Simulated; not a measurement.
Amorphous alumina (Al42O63), 105 atoms at 3.17 g/cm³, one PBE-relaxed geometry, zone centre. Methods: PBE, scalar-relativistic without spin-orbit coupling; r2SCAN, scalar-relativistic without spin-orbit coupling. Plane waves to 420 eV (r2SCAN 500 eV). At PBE the levels at the filled edge of the gap are localised (band-tail or defect states), and the nearest spread-out levels lie 4.0 eV apart at the zone centre. All rungs ran without spin polarisation.

The cell was made by melting and quenching with the CHGNet potential and then relaxed with DFT. O atoms were pushed apart under 1.9 Å during the dynamics, to hinder bonds among them. The hot cell started wider than the set density and was brought back towards it in steps. It is the lowest in DFT energy of 2 quenches. It is a model cell: composition and starting density were chosen by hand, and all elements were melted together. No dispersion term was used. Its density started from a set value of 3.19 and ended at 3.17 g/cm³. Cooling (nominally 110 K/ps over its main leg) ran many orders faster than in experiment, which tends to leave more defects and strain. One small periodic cell is one sample of the glass; other quenches scatter about these values. Volume and shape were free in the relaxation.

The relaxation ran on the zone centre alone. At PBE the level gap is 3.28 eV on a 2×2×2 Γ-centred mesh, and the spacing at the zone centre alone 3.28 eV.

Question: What zone-centre spacing does r2SCAN give, roughly?

Answer: 3.91 eV (+0.62 eV against PBE).

The highest filled and the lowest empty state spread over these numbers of atoms (participation numbers): PBE: 2.1 and 93.2; r2SCAN: 2.1 and 91.1.
